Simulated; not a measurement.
Al vacancy (V_Al) in fcc Al (start: the Al site; 108-site cell, 4×4×4 shifted sampling), charge 0. Method: PBE, PAW (plane waves to 420 eV).

total energy of the defect cell: -57512.0391 eV
total energy of the perfect cell: -58050.1206 eV
μ(Al) in fcc Al, atoms added −1: -537.5045 eV
Δμ(Al), host crystal and elements as references: 0.000 eV

Work out the formation energy.

E_f = E(defect) − E(perfect) − Σ n μ = 538.081 − (537.505) = 0.58 eV.
